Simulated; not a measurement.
A structure of alpha-tellurene on alpha-tellurene off equilibrium:

```yaml
crystal:
  lattice:
    - [4.15842, 0.00000, 0.00000]
    - [-2.07921, 3.60130, 0.00000]
    - [0.00000, 0.00000, 28.65400]
  atoms:
    - { symbol: Te, position: [0.66667, 0.33333, 0.31409] }
    - { symbol: Te, position: [0.00000, 0.00000, 0.37825] }
    - { symbol: Te, position: [0.33333, 0.66667, 0.44241] }
    - { symbol: Te, position: [0.50000, 0.00000, 0.55758] }
    - { symbol: Te, position: [0.16667, 0.33333, 0.62174] }
    - { symbol: Te, position: [0.83333, 0.66667, 0.68589] }
```

All values below come from PBE+D3(BJ) (plane waves to 420 eV, PAW). Spin–orbit coupling is left out. Its k-point mesh 9×9×1, Fermi–Dirac width 0.01 eV. A dipole correction is on.

### Question
What forces act on the atoms (eV/Å, in the order given)?

### Answer
```json
[
 {"atom": "Te1", "Fx": "0.000", "Fy": "-0.086", "Fz": "0.038"},
 {"atom": "Te2", "Fx": "0.000", "Fy": "0.090", "Fz": "-0.087"},
 {"atom": "Te3", "Fx": "0.000", "Fy": "-0.119", "Fz": "0.040"},
 {"atom": "Te4", "Fx": "0.000", "Fy": "0.109", "Fz": "-0.043"},
 {"atom": "Te5", "Fx": "0.000", "Fy": "-0.055", "Fz": "0.084"},
 {"atom": "Te6", "Fx": "0.000", "Fy": "0.062", "Fz": "-0.033"}
]
```
